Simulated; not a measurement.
The reference is SiC in the wurtzite structure (space group P6_3mc, No. 186; a = 3.092 Å, c = 5.074 Å). Axes: x lies along a and z along c of the hexagonal cell.

(Cell as relaxed with PBE.)

Levels (PAW, earlier PAW set): PBE (420 eV, no spin-orbit coupling); r2SCAN (500 eV, no SOC).

Each level relaxes its own structure.

```json
[
 {"base": "volume per atom", "PBE": "10.50 Å³", "r2SCAN": "10.34 Å³"},
 {"base": "lattice parameter a", "PBE": "3.092 Å", "r2SCAN": "3.075 Å"},
 {"base": "band gap", "PBE": "2.31 eV", "r2SCAN": "2.65 eV"}
]
```

One thing is altered: a free-standing slab of 3 layers (12 atoms, 4 a layer) is cut normal to the y axis, with 15 Å of vacuum and the in-plane cell held at bulk.

| quantity | PBE | r2SCAN |
|---|---|---|
| excess energy per area of both faces (slab less bulk energy over the cell's area: twice a surface energy) | 4.64 J/m² | 5.15 J/m² |
| shortest interatomic distance | 1.738 Å | 1.727 Å |
| band gap | 1.39 eV | 1.64 eV |
| smallest direct gap | 1.88 eV | 2.15 eV |

PBE's excess energy per area of both faces lies 0.51 J/m² below r2SCAN's; PBE's shortest interatomic distance lies 0.011 Å above r2SCAN's (0.7 %); PBE's band gap lies 0.25 eV below r2SCAN's; PBE's smallest direct gap lies 0.276 eV below r2SCAN's. Neither level is exact; r2SCAN is the comparison here, not a measurement.

The excess energy carries the mismatch between the slab's and the bulk's meshes. Stability against distortions was not tested.
